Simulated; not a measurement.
## Unnamed-code run on YFe2 (R3m, 6 atoms in the cell): self-consistent single point

Level of theory: PBEsol, default PAW files made with PBE (plane waves; the unnamed code).

Input:

Unnamed-code input:
```yaml
crystal:
  lattice:
    - [0.000000, 3.685614, 3.685614]
    - [3.685614, 0.000000, 3.685614]
    - [3.685614, 3.685614, 0.000000]
  atoms:
    - { symbol: Y, position_ang: [1.871673, 1.871673, 1.871673], spin: 1.0 }
    - { symbol: Y, position_ang: [0.000000, 0.000000, 0.000000], spin: 1.0 }
    - { symbol: Fe, position_ang: [4.607018, 4.607018, 4.607018], spin: 4.0 }
    - { symbol: Fe, position_ang: [4.607018, 2.764210, 2.764210], spin: 4.0 }
    - { symbol: Fe, position_ang: [2.764211, 2.764211, 4.607018], spin: 4.0 }
    - { symbol: Fe, position_ang: [2.764210, 4.607018, 2.764211], spin: 4.0 }
basis:
  ecutwfc: 420.0
kpoints:
  mp_grid: { grid: [4, 4, 4] }
hamiltonian:
  xc: pbesol
  pseudopotentials: { kind: paw }
magnetization:
  spin_polarized: true
scf:
  occupations: { method: gaussian, width: 0.1 }
output:
  forces: true
  eigenvalues: true
  stress: true
```

Log, with long lists cut:

```
WARN the atoms were moved onto the symmetric positions of the space group found under crystal.symmetry.tolerance 1.0e-5 (fractional …
WARN dft: RAYON_NUM_THREADS=1 ignored (pool sized by the plan → 1); use --threads N
Pseudopotentials: kind: paw
Pseudopotential: Y, paw, valence charge 11
Pseudopotential: Fe, paw, valence charge 16
Crystal: 6 atoms, lattice volume = 100.129 Å³
Basis set: ecut = 420 eV, 1917 PW (Γ), exchange–correlation on 72×72×72 points (8 copies of the dense FFT grid, shifted against one another)
Bands: 63, of which v1, the nominal top of the filled ones, is band 43 counted from 1 (42 counted from 0)
Symmetry: 6 space group operations
Space group: R3m (ITA 160), of the structure as read, at distance tolerance 4.6e-5 Å
Magnetic group: BNS 160.65 (UNI 1295), of the structure as read, at distance tolerance 4.6e-5 Å
k-points: 13 of 64 (time reversal used)
PAW frozen core: Y, regenerated for the run's functional, and the local potential with it
PAW frozen core: Fe, regenerated for the run's functional, and the local potential with it
Initial density: superposition of atomic densities (chi_scale 0.1, normalization cell, long waves kept (reshape's long-wave potential 0.00 eV rms))
Starting moments: Σ|m| = 18 μB on 6 of 6 sites
Initial wavefunctions: pseudopotential atomic-orbital guess
Eigensolver: davidson
Functional: x = pbesol(κ = 0.804, μ = 0.12345679012345678), c = pbesol(β = 0.046)
SCF iter   1: F=—  HF=-25391.487480 eV  |F-HF|=—  |Δ(HF+E_count)|=         —  Δρ=2.20e-1 (↑2.20e-1 ↓8.19e-2)  dr2=1.86e1  dr2_m=1.98e1  M=7.057 μB ∫|m|=8.253 μB  β_m=0.30  ethr=3.10e-3  ⟨swp⟩=5.6  Hψ=5152  notcnv=0  defer=17
Mixer restart at iter 1: flushing history
all-band conjugate gradients solve this SCF's bands
preconditioner: auto → Kerker (q_TF=auto, 2.660 Å⁻¹)
spin=Collinear: Kerker preconditioning applied to the charge; magnetization (m = ρ↑ − ρ↓) channel mixes plain (no charge-response kernel on spin).
SCF iter   2: F=—  HF=-25384.385847 eV  |F-HF|=—  |Δ(HF+E_count)|=    7.10e0  Δρ=9.14e-2 (↑9.14e-2 ↓6.90e-2)  dr2=7.33e-1  dr2_m=5.83e0  M=7.816 μB ∫|m|=9.371 μB  β_m=0.41  ethr=3.10e-3  ⟨swp⟩=2.5  Hψ=3292  notcnv=0  defer=236
   [... lines left out ...]
SCF iter  11: F=—  HF=-25385.762394 eV  |F-HF|=—  |Δ(HF+E_count)|=   1.31e-7  Δρ=1.80e-5 (↑1.80e-5 ↓4.13e-6)  dr2=3.74e-7  dr2_m=6.25e-8  M=6.897 μB ∫|m|=9.666 μB  β_m=0.98  ethr=1.07e-8  ⟨swp⟩=1.5  Hψ=1709  notcnv=0  defer=244
SCF iter  12: F=—  HF=-25385.762394 eV  |F-HF|=—  |Δ(HF+E_count)|=   4.29e-8  Δρ=2.20e-6 (↑2.17e-6 ↓2.20e-6)  dr2=1.76e-8  dr2_m=6.90e-10  M=6.897 μB ∫|m|=9.667 μB  β_m=0.97  ethr=4.35e-10  ⟨swp⟩=2.0  Hψ=1993  notcnv=0  defer=244
SCF iter  13: F=—  HF=-25385.762394 eV  |F-HF|=—  |Δ(HF+E_count)|=   6.88e-9  Δρ=6.98e-6 (↑2.75e-6 ↓6.98e-6)  dr2=1.15e-7  dr2_m=4.75e-9  M=6.897 μB ∫|m|=9.667 μB  β_m=0.99  ethr=2.04e-11  ⟨swp⟩=1.7  Hψ=1772  notcnv=0  defer=244
SCF iter  14: F=-25385.762394 eV  HF=-25385.762394 eV  |F-HF|=8.17e-8  |Δ(HF+E_count)|=   1.82e-9  Δρ=6.38e-6 (↑2.30e-6 ↓6.38e-6)  dr2=8.64e-8  dr2_m=4.16e-9  M=6.897 μB ∫|m|=9.667 μB  ethr=2.04e-11  ⟨swp⟩=7.6  Hψ=5938  notcnv=0
SCF 1 converged in 14 iterations: F = -25385.762394 eV  dr2 = 8.64e-8
WARN: the starting moments were not kept: 2 of 6 ended reversed and 4 kept their direction, counting a site from 0.1 μB …
SCF converged after 14 iterations
Magnetization: 6.8972 μB (46.4486 up, 39.5514 down)
Absolute magnetization: 9.6667 μB (∫|ρ↑−ρ↓|, with the PAW one-centre terms)
Spin contamination: 0.6911 ħ² per cell (⟨S²⟩ above its minimum at these occupations)
Per-site moments (μB) at R_I (Å): [(-0.3056839945909984, 1.242670106967631), (-0.3166831902876881, 1.2605790605732043), (2.0483148303742085, 1.0750253023658343), (2.0666995894580014, 1.0750253023658343), (2.0666995894580036, 1.0750253023658343), [...]
Free energy (F): -25385.762394 eV
Harris-Foulkes:  -25385.762394 eV  (|F-HF|=8.17e-8)
Internal energy: -25385.736290 eV  (E = F + TS)
E sigma→0 (E₀):  -25385.749342 eV
Entropy (-TS):   -0.026104 eV (-4.351 meV/atom)
Fermi energy:    14.233275 eV
--- Per-component energies (eV) ---
  E_band       = -1217.146368
  E_kinetic    = 2013.409488
  E_local      = -11660.453686  (includes V_loc(G=0)·N_el)
  E_nonlocal   = 985.075024
  E_hartree    = 4875.173050
  E_xc         = -810.924753
  E_vxc        = -1000.738617  (∫ρ·V_xc dr)
  E_paw        = -10889.162720  (= ΣΔE_a)
  E_vpaw       = -1304.792119  (= ΣTr[D̂ρ^β])
  E_aug_tail   = 0.003618  (compensation charges beyond the density's cutoff)
  E_ewald      = -9899.870663
  E_core_change = 1.014352  (= ΣΔE_core)
  E_smearing   = -0.026104  (= −TS)
  E_closure    = -0.000000  (closes the sum)
   [... lines left out ...]
  max |Σ_I F_I| component: 2.43e-6 eV/Å
--- Stress (GPa, compression-positive) ---
       -9.592479      -0.186024      -0.186024
       -0.186024      -9.592479      -0.186024
       -0.186024      -0.186024      -9.592479
  P = ⅓ Tr σ = -9.5925 GPa (-95.925 kbar)
  The stress holds the Pulay correction. Without it, at fixed plane waves, as pw.x and ABINIT print it: P = -9.6341 GPa
--- Band table (eV; the first three rows and the last of 26) ---
  k-point 0 ↑: bands = ["-73.1794", "-73.1498", "-73.1498", "-73.1376", "-39.5024", "-39.3897", "-39.3890", "-39.3890", "-39.3550", "-39.3550", "-39.2737", "-39.2685", "-39.2685", "-39.2457", "-39.2457", "-39.2429", "-27.2852", "-27.1072", [...]
  k-point 1 ↑: bands = ["-73.1759", "-73.1530", "-73.1498", "-73.1380", "-39.4811", "-39.3816", "-39.3812", "-39.3791", "-39.3494", "-39.3481", "-39.2860", "-39.2818", "-39.2741", "-39.2691", "-39.2484", "-39.2460", "-27.2655", "-27.1268", [...]
  k-point 2 ↑: bands = ["-73.1707", "-73.1579", "-73.1498", "-73.1382", "-39.4578", "-39.3752", "-39.3714", "-39.3447", "-39.3374", "-39.3249", "-39.3235", "-39.3180", "-39.3071", "-39.2692", "-39.2500", "-39.2476", "-27.2376", "-27.1546", [...]
  k-point 12 ↓: bands = ["-70.8133", "-70.8015", "-70.7870", "-70.7870", "-37.1625", "-37.0714", "-37.0714", "-37.0414", "-37.0367", "-37.0241", "-37.0241", "-37.0152", "-37.0152", "-36.9577", "-36.9338", "-36.9338", "-27.4234", "-27.3177", [...]
```

The run converged in 14 iterations.

The starting cell comes from a database of computed structures (which also holds hypothetical and non-ambient phases and stackings), without a prior relaxation at this level. Its lattice was rescaled by up to half a per cent. One atom was moved a little off its site on purpose. The magnetic order is the one reached from the typed start; others were not searched systematically. The program warned that a starting moment was not kept. With a pressure of about -10 GPa the cell is away from its equilibrium volume at this level. The unnamed code's pressure includes its estimate of the finite-basis (Pulay) stress.
